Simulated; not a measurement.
Band offset of AlP/GaP (001) on Si by the potential line-up, from a (001) superlattice of 9 double layers of AlP and 11 of GaP (both in the zinc blende type), in-plane lattice that of Si; the cell holds Al9P20Ga11. Offsets are the edge of GaP less that of AlP.

Values marked by level come from PBE (plane waves to 420 eV, PAW); HSE06 (plane waves to 420 eV, PAW). Geometries and values that name no level are of the first. No spin–orbit coupling; PBE gaps are too small against experiment. Its k-point mesh 6×6×1, Fermi–Dirac width 0.01 eV. HSE06 ran on meshes of its own (5×5×4); its edges and gaps are taken over the mesh and over extra points off it, mostly where PBE has its edges.

```csv
quantity (eV),AlP,GaP
valence edge over the bulk's mean potential (HSE06),2.256,3.011
conduction edge over the same (HSE06),4.520,5.258
```

In the superlattice the mean electrostatic potential energy in GaP lies -0.218 eV against that in AlP (PBE).

**Question.** Work out the offsets and the type of alignment.

**Answer.** Valence: 3.011 − (2.256) + (-0.218) = +0.54 eV. Conduction: 5.258 − (4.520) + (-0.218) = +0.52 eV. The junction is type II (staggered).
